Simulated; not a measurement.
Converging the k-point mesh at a smearing width of 0.3 eV: Pt₃Ti (P4mm, 4 atoms in the cell)

```
Pt3Ti
1.0
    3.93960     0.00000     0.00000
    0.00000     3.93960     0.00000
    0.00000     0.00000     3.93960
Ti Pt
1 3
Cartesian
  0.00000   0.00000   0.05000
  0.00000   1.96980   1.96980
  1.96980   0.00000   1.96980
  1.96980   1.96980   0.00000
```

Method of the run: PBE, PAW files (plane waves).

Base settings: basis.ecutwfc = 420 eV; kpoints.mp_grid.grid = 8 8 8; hamiltonian.xc = pbe; hamiltonian.pseudopotentials = {kind: paw} (the program's default PAW files); scf.occupations.method = gaussian; scf.occupations.width = 0.1 eV.

In this ladder: scf.occupations.width = 0.3 eV.

Only quantities that move along the ladder and can be compared are tabulated.

The count of work is k-points × plane waves × bands × iterations; it is no time. Core times come from one kind of shared machine, to one figure; runs under 30 s give none.

The starting cell has typed, rounded lattice constants, without a prior relaxation at this level. Its lattice was rescaled by up to half a per cent. One atom was moved a little off its site on purpose. Spin polarisation is off. The program's pressure includes its estimate of the finite-basis (Pulay) stress.

| kpoints.mp_grid.grid | free energy less the last step's (meV/atom) | pressure (GPa) | largest difference of a force vector from the last step's (eV/Å) | count of work / last | core time / last (rough) |
|---|---|---|---|---|---|
| 3 3 3 | 19.08 | 2.93 | 0.007 | 0.0074 | – |
| 4 4 4 | -3.88 | 1.39 | 0.017 | 0.022 | – |
| 5 5 5 | 0.42 | 1.54 | 0.001 | 0.022 | – |
| 6 6 6 | 0.90 | 1.55 | 0.003 | 0.055 | – |
| 8 8 8 | -0.40 | 1.65 | 0.002 | 0.10 | – |
| 9 9 9 | -0.52 | 1.64 | 0.002 | 0.10 | – |
| 11 11 11 | 0.05 | 1.61 | 0.001 | 0.17 | – |
| 14 14 14 | -0.03 | 1.63 | 0.000 | 0.40 | 0.4 |
| 16 16 16 | -0.02 | 1.62 | 0.000 | 0.56 | 0.5 |
| 20 20 20 | 0.00 | 1.63 | 0.000 | 1.0 | 1 |

Coarsest kpoints.mp_grid.grid that holds the pressure within 0.05 GPa of the last step, with all finer ones: 8 8 8, at 0.10 of the last step's count of work; the step before is off by 0.08 GPa.

Coarsest kpoints.mp_grid.grid that holds the free energy within 2 meV/atom of the last step, with all finer ones: 5 5 5, at 0.022 of the last step's count of work; the step before is off by 3.9 meV/atom.

Coarsest kpoints.mp_grid.grid that holds the forces within 0.005 eV/Å of the last step, with all finer ones: 5 5 5, at 0.022 of the last step's count of work; the step before is off by 0.017 eV/Å.

Keys are those of the program.
